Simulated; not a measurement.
Zn: energy against strain

Zn (hcp, P6_3/mmc, 15.202 Å³/atom at rest, c along z) under a strain ε along a direction in the basal plane (axis x), the other axes held. PBE in a plane-wave DFT program (PAW, default set), 420 eV, 25×25×11 Γ-centred mesh, Fermi-Dirac smearing 0.10 eV; ions are relaxed within the symmetry of each cell.

Here s stands for strain and y for E less E0.

```
strain (%)  E less E0 (meV/atom)
----------  --------------------
-1.50                       1.92
-1.00                       0.85
-0.50                       0.21
0.00                        0.00
0.50                        0.20
1.00                        0.80
1.50                        1.78
3.00                           ?
```

### Question
Using a parabola, estimate the missing y at s = 3.00 from the other rows, showing the fit.

### Answer
Least squares gives y = 0.000 - 0.0379·s + 0.8224·s². Residuals (row less fit): 0.013, -0.010, -0.015, 0.000, 0.013, 0.016, -0.014; standard error 0.016 (degrees of freedom: 4). Twice the quadratic coefficient over the volume, 2 × 0.8224 meV × 10⁴ × 0.1602 / 15.202 Å³, is the elastic constant C11 = 173 ± 1.5 GPa. At the withheld row, y = 0.000 - 0.0379 × 3.0 + 0.8224 × 3.0² = 7.288 meV/atom. The calculation gives 6.69 meV/atom, 0.598 meV/atom below the prediction (8.9 % of the range of y in the table). The row lies outside the fitted rows, so this is an extrapolation. From the scatter of the fitted rows alone, a prediction at this place has a standard error of 0.063 meV/atom, so the miss is 9.5 times that.

One order more, fitted to all 13 runs of the series, follows each within 0.02, so the miss is the next term of a smooth law. In a metal these values are sensitive to mesh and smearing; energies are taken to zero smearing, stresses follow the free energy. Rows are the converged runs of the series near zero and its far end; series whose fitted rows scatter by over a few per cent of the range, as at a crossing or softening among them, aren't shown in this form. Most that stay on the fit to the last digits aren't either.
